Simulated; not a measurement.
## CdTe, response to strain

Base system: CdTe in the rock salt structure (space group Fm-3m, No. 225; a = 6.024 Å; a model cell; relaxed with 0.1 eV smearing). Axes: x, y, z lie along the cube axes.

Strains are applied to the cell and any free atomic positions relax; under biaxial strain the out-of-plane vector relaxes too; under stress the whole cell relaxes.

Level of theory: PBE-D3(BJ)/PAW, scalar-relativistic without spin-orbit coupling.

Candidates:
(a) biaxial strain −0.93 %, plane normal [111], relaxed out of plane
(b) biaxial strain −4.89 %, plane normal [001], relaxed out of plane
(c) uniaxial stress, 0.5 GPa tension along x

Notes on the quantities. energy relative to the base: free energy F.

**Question.** Order them by energy relative to the base, highest first.

**Answer.** (b) biaxial strain −4.89 %, plane normal [001], relaxed out of plane (+57 meV/atom), (a) biaxial strain −0.93 %, plane normal [111], relaxed out of plane (+1.1 meV/atom), (c) uniaxial stress, 0.5 GPa tension along x (+0.2 meV/atom)

Stability under load was not tested beyond the relaxation. The base started in Pnma and relaxed to Fm-3m at this level. The final runs are not spin-polarised. This is not the structure that CdTe has at room temperature and ambient pressure.
